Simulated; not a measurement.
Step 1 of the relaxation of F on the C site in 6H silicon carbide, charge +1: positions (Å) and forces (eV/Å). These are PBE, PAW (plane waves to 420 eV) values and carry that method's errors. 2×2×1 shifted k-points, no spin polarisation. The relaxation began from the geometry relaxed at this charge on fewer k-points. Other starts of this defect can end lower.

```
144
Lattice="9.2849 0.0000 0.0000 0.0000 10.7213 0.0000 0.0000 0.0000 15.1865" Properties=species:S:1:pos:R:3:forces:R:3 pbc="T T T"
Si    -0.0018     0.0043     7.5797    0.0002   -0.0373    0.0374
Si    -0.0018    -0.2641    15.2204    0.0004    0.0134    0.0741
Si    -0.0018     1.8068     2.5383    0.0007   -0.0452    0.0112
Si    -0.0019     1.7258    12.3655    0.0000    0.0580   -0.0299
Si    -0.0018     3.5820     5.0662    0.0000   -0.0586    0.0375
Si    -0.0018     3.5769    10.1074   -0.0004    0.0459    0.0424
Si     1.5470     0.9004     5.0632   -0.0002   -0.0495    0.0382
Si     1.5654     0.8854    10.0701   -0.0091    0.0553    0.0313
Si     1.5472     2.6893     7.5866   -0.0020   -0.0393    0.0320
Si     1.5620     2.8010    15.2806   -0.1707    0.0404    0.0701
Si     1.5497     4.4951     2.5649   -0.0062   -0.0359    0.0250
Si     1.5542     4.4707    12.6652    0.0008    0.0472    0.0275
C     -0.0017     0.0073     1.8758   -0.0011    0.0858   -0.0107
C     -0.0018     0.0055     9.4831    0.0000   -0.0765   -0.0441
C     -0.0018     1.7854     4.4326   -0.0003    0.0568   -0.0301
F     -0.0018     1.1445    14.0666   -0.0008    0.1436    0.1106
C     -0.0018     3.5783     6.9624   -0.0001    0.0449   -0.0295
C     -0.0019     3.5529    12.0517    0.0002   -0.0282   -0.0359
C      1.5477     0.8978     6.9594    0.0038    0.0390   -0.0260
C      1.5734     0.8727    11.9663    0.0433   -0.0417   -0.0276
C      1.5571     2.7050     1.9627    0.0387    0.0349   -0.0691
C      1.5482     2.6887     9.4944    0.0061   -0.0624   -0.0391
C      1.5459     4.4787     4.4516    0.0022    0.0477   -0.0441
C      1.5537     4.5254    14.5624   -0.0325   -0.1083   -0.0899
Si    -0.0018     5.3684     7.5954    0.0000   -0.0381    0.0343
Si    -0.0018     5.3884    15.2001    0.0004    0.0206    0.0294
Si    -0.0017     7.1535     2.5444    0.0005   -0.0446    0.0322
Si    -0.0018     7.1437    12.6556    0.0001    0.0481    0.0329
Si    -0.0018     8.9398     5.0616   -0.0001   -0.0482    0.0356
Si    -0.0018     8.9379    10.1157   -0.0001    0.0486    0.0299
Si     1.5456     6.2653     5.0728    0.0008   -0.0400    0.0413
Si     1.5479     6.2606    10.1269   -0.0012    0.0413    0.0306
Si     1.5460     8.0494     7.5929   -0.0012   -0.0375    0.0296
Si     1.5659     8.0072    15.1930   -0.0266    0.0429    0.0382
Si     1.5586     9.8287     2.5389   -0.0019   -0.0442    0.0272
Si     1.5557     9.8052    12.6316   -0.0089    0.0449    0.0428
C     -0.0018     5.3656     1.9166   -0.0002    0.0739   -0.0256
C     -0.0018     5.3685     9.5077    0.0002   -0.0637   -0.0400
C     -0.0018     7.1523     4.4385   -0.0001    0.0552   -0.0400
C     -0.0017     7.1585    14.5560   -0.0010   -0.0184   -0.0102
C     -0.0018     8.9382     6.9573   -0.0001    0.0341   -0.0258
C     -0.0018     8.9342    12.0203    0.0009   -0.0509   -0.0369
C      1.5450     6.2606     6.9691    0.0014    0.0373   -0.0276
C      1.5435     6.2544    12.0289   -0.0043   -0.0553   -0.0386
C      1.5476     8.0396     1.9093    0.0033    0.0747   -0.0290
C      1.5464     8.0503     9.4996    0.0035   -0.0721   -0.0330
C      1.5431     9.8331     4.4301    0.0012    0.0555   -0.0404
C      1.5715     9.7867    14.5459    0.0439   -0.0498   -0.0313
Si     3.0995     0.0036     7.5810   -0.0025   -0.0374    0.0300
Si     3.0871     0.0096    15.1985   -0.0295    0.0657    0.0019
Si     3.1015     1.7936     2.5539   -0.0070   -0.0525    0.0535
Si     3.0858     1.7959    12.6486    0.0062    0.0437    0.0930
Si     3.0946     3.5820     5.0693   -0.0008   -0.0525    0.0383
Si     3.0942     3.5827    10.1247   -0.0061    0.0436    0.0358
Si     4.6406     0.9002     5.0669    0.0000   -0.0521    0.0494
Si     4.6406     0.9010    10.1231   -0.0010    0.0510    0.0457
Si     4.6406     2.6880     7.5954    0.0001   -0.0393    0.0279
Si     4.6405     2.6944    15.2001    0.0005   -0.1470   -0.1256
Si     4.6407     4.4729     2.5449   -0.0003   -0.0439    0.0287
Si     4.6406     4.4701    12.6570    0.0000    0.0391    0.0062
C      3.0916     0.0080     1.9108    0.0038    0.0672   -0.0318
C      3.1069     0.0007     9.4812    0.0183   -0.0861   -0.0233
C      3.0956     1.7905     4.4437    0.0038    0.0491   -0.0540
C      3.0320     1.7997    14.5580    0.1659    0.0362    0.0007
C      3.0945     3.5799     6.9650    0.0050    0.0416   -0.0281
C      3.0906     3.5800    12.0288    0.0025   -0.0498   -0.0429
C      4.6407     0.9003     6.9593   -0.0003    0.0456   -0.0322
C      4.6406     0.9033    12.0360    0.0010   -0.0520   -0.0657
C      4.6406     2.6805     1.9122    0.0003    0.0969   -0.0633
C      4.6406     2.6906     9.5035    0.0007   -0.0708   -0.0338
C      4.6407     4.4701     4.4386    0.0002    0.0589   -0.0424
C      4.6406     4.4724    14.5551    0.0004   -0.0811    0.0228
Si     3.0934     5.3687     7.5961   -0.0006   -0.0353    0.0300
Si     3.1068     5.3768    15.1991    0.0801    0.0678    0.0312
Si     3.0981     7.1540     2.5431    0.0021   -0.0445    0.0353
Si     3.0977     7.1439    12.6530    0.0043    0.0424    0.0281
Si     3.0943     8.9400     5.0603   -0.0019   -0.0457    0.0319
Si     3.0982     8.9356    10.1171    0.0020    0.0456    0.0214
Si     4.6407     6.2600     5.0666   -0.0002   -0.0471    0.0357
Si     4.6406     6.2582    10.1239   -0.0001    0.0411    0.0293
Si     4.6407     8.0463     7.5883    0.0001   -0.0362    0.0257
Si     4.6407     8.0617    15.1915   -0.0002   -0.0067    0.0336
Si     4.6407     9.8352     2.5388   -0.0003   -0.0499    0.0392
Si     4.6407     9.8340    12.6568   -0.0001    0.0457    0.0380
C      3.0972     5.3663     1.9140   -0.0107    0.0797   -0.0343
C      3.0926     5.3697     9.5019    0.0019   -0.0648   -0.0305
C      3.0937     7.1512     4.4377   -0.0005    0.0528   -0.0403
C      3.1083     7.1535    14.5520    0.0818   -0.0489   -0.0120
C      3.0927     8.9378     6.9557    0.0021    0.0373   -0.0188
C      3.1011     8.9328    12.0196    0.0164   -0.0567   -0.0312
C      4.6407     6.2575     6.9629   -0.0002    0.0379   -0.0240
C      4.6407     6.2545    12.0247    0.0002   -0.0519   -0.0361
C      4.6407     8.0490     1.9092   -0.0005    0.0623   -0.0307
C      4.6406     8.0451     9.4937    0.0006   -0.0670   -0.0216
C      4.6407     9.8336     4.4337    0.0001    0.0539   -0.0409
C      4.6407     9.8561    14.5582    0.0006   -0.0508   -0.0557
Si     6.1817     0.0035     7.5810    0.0029   -0.0374    0.0296
Si     6.1942     0.0096    15.1986    0.0277    0.0665    0.0019
Si     6.1797     1.7936     2.5539    0.0070   -0.0526    0.0534
Si     6.1955     1.7960    12.6485   -0.0084    0.0435    0.0939
Si     6.1867     3.5820     5.0693    0.0004   -0.0525    0.0382
Si     6.1870     3.5827    10.1246    0.0053    0.0435    0.0364
Si     7.7343     0.9004     5.0632    0.0005   -0.0497    0.0380
Si     7.7158     0.8854    10.0701    0.0082    0.0553    0.0302
Si     7.7341     2.6893     7.5866    0.0018   -0.0392    0.0320
Si     7.7188     2.8014    15.2808    0.1723    0.0354    0.0678
Si     7.7316     4.4952     2.5650    0.0062   -0.0360    0.0251
Si     7.7270     4.4708    12.6652   -0.0012    0.0464    0.0272
C      6.1898     0.0079     1.9108   -0.0040    0.0682   -0.0325
C      6.1742     0.0008     9.4812   -0.0163   -0.0865   -0.0224
C      6.1857     1.7905     4.4437   -0.0039    0.0492   -0.0535
C      6.2490     1.7997    14.5579   -0.1636    0.0376    0.0017
C      6.1868     3.5799     6.9650   -0.0051    0.0415   -0.0282
C      6.1906     3.5800    12.0288   -0.0017   -0.0494   -0.0432
C      7.7336     0.8978     6.9594   -0.0045    0.0390   -0.0260
C      7.7078     0.8727    11.9662   -0.0410   -0.0401   -0.0264
C      7.7242     2.7050     1.9628   -0.0395    0.0353   -0.0701
C      7.7330     2.6887     9.4943   -0.0050   -0.0630   -0.0383
C      7.7354     4.4787     4.4515   -0.0020    0.0480   -0.0433
C      7.7274     4.5256    14.5624    0.0327   -0.1092   -0.0903
Si     6.1879     5.3687     7.5961    0.0009   -0.0352    0.0303
Si     6.1744     5.3768    15.1991   -0.0805    0.0676    0.0320
Si     6.1833     7.1540     2.5431   -0.0023   -0.0450    0.0354
Si     6.1836     7.1440    12.6531   -0.0047    0.0419    0.0276
Si     6.1870     8.9400     5.0603    0.0017   -0.0456    0.0320
Si     6.1831     8.9356    10.1172   -0.0028    0.0454    0.0211
Si     7.7358     6.2653     5.0728   -0.0007   -0.0401    0.0413
Si     7.7334     6.2606    10.1269    0.0008    0.0414    0.0306
Si     7.7353     8.0494     7.5929    0.0014   -0.0376    0.0294
Si     7.7154     8.0072    15.1931    0.0268    0.0406    0.0387
Si     7.7227     9.8286     2.5389    0.0027   -0.0442    0.0282
Si     7.7258     9.8054    12.6318    0.0056    0.0401    0.0397
C      6.1841     5.3663     1.9140    0.0107    0.0809   -0.0343
C      6.1887     5.3698     9.5019   -0.0018   -0.0650   -0.0307
C      6.1877     7.1512     4.4377    0.0006    0.0527   -0.0404
C      6.1730     7.1534    14.5520   -0.0818   -0.0464   -0.0120
C      6.1886     8.9378     6.9556   -0.0023    0.0376   -0.0186
C      6.1803     8.9329    12.0197   -0.0155   -0.0566   -0.0313
C      7.7363     6.2606     6.9691   -0.0017    0.0377   -0.0275
C      7.7378     6.2544    12.0289    0.0042   -0.0554   -0.0384
C      7.7338     8.0395     1.9094   -0.0041    0.0755   -0.0297
C      7.7348     8.0503     9.4996   -0.0031   -0.0727   -0.0328
C      7.7382     9.8331     4.4301   -0.0011    0.0555   -0.0405
C      7.7098     9.7866    14.5460   -0.0434   -0.0463   -0.0321
```

The cell's energy here lies 0.020 eV above the relaxed end, reached after 4 steps.
